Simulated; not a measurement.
Pressure series in Ni3Sn2S2

The reference is Ni3Sn2S2 (space group R-3m, No. 166; a = 5.424 Å, c = 13.031 Å (hexagonal axes); non-magnetic).

Cell and atoms are relaxed at each pressure.

Computed with PBEsol/PAW, without spin-orbit coupling.

```json
[
 {"pressure (GPa)": "-2", "volume per atom (Å³/atom)": "16.211"},
 {"pressure (GPa)": "-1", "volume per atom (Å³/atom)": "16.003"},
 {"pressure (GPa)": "0", "volume per atom (Å³/atom)": "15.812"},
 {"pressure (GPa)": "0.3", "volume per atom (Å³/atom)": "15.758"},
 {"pressure (GPa)": "0.7", "volume per atom (Å³/atom)": "15.687"},
 {"pressure (GPa)": "3", "volume per atom (Å³/atom)": "?"},
 {"pressure (GPa)": "5", "volume per atom (Å³/atom)": "15.032"},
 {"pressure (GPa)": "7.5", "volume per atom (Å³/atom)": "14.721"},
 {"pressure (GPa)": "10", "volume per atom (Å³/atom)": "14.445"}
]
```

Problem. Fit the third-order Birch–Murnaghan form P(V) = (3B₀/2)[(V₀/V)^(7/3) − (V₀/V)^(5/3)]·[1 + (3/4)(B₀′ − 4)((V₀/V)^(2/3) − 1)] (squares taken in P) to the rows shown and predict the withheld row.

Solution. Least squares on the printed values gives V₀ = 15.812 Å³/atom, B₀ = 85.9 GPa, B₀′ = 5.6; this predicts 15.315 Å³/atom, and the run gives 15.315 Å³/atom, in agreement.

Load acts through the strain it causes; cell and atoms are relaxed under it. Whether these cells are dynamically stable was not tested. Competing high-pressure phases were not computed. Starting moments died away, wholly or in part, for the base; another magnetic solution may exist. The final runs are not spin-polarised.
